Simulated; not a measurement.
System: SrO2 (I4/mmm, No. 139; structure not from a measured cell). Method: PBE-D3(BJ) (plane waves, PAW).

Settings: plane-wave cutoff 500 eV, 16×16×16 k mesh, Fermi–Dirac smearing 0.05 eV, scalar-relativistic PAW data made under PBE.

Cell (relaxed at this level):

Space group I4/mmm (No. 139); a = 3.540 Å, b = 3.540 Å, c = 6.706 Å, α = 90.00°, β = 90.00°, γ = 90.00°

| atom | site | symmetry | x | y | z |
|---|---|---|---|---|---|
| Sr | 2a | 4/mmm | 0.0000 | 0.0000 | 0.0000 |
| O | 4e | 4mm | 0.0000 | 0.0000 | 0.3883 |
(The calculation used a cell of 3 atoms; values per cell refer to that cell.)

What does this level give for the band gap?


band gap: 3.03 eV (on the SCF k mesh)

Note: the relaxation could not lower the start's symmetry, so the cell can be a saddle point above a distorted one.

Spin–orbit coupling is not included.

The computed numbers hold no vibrational or temperature effects.
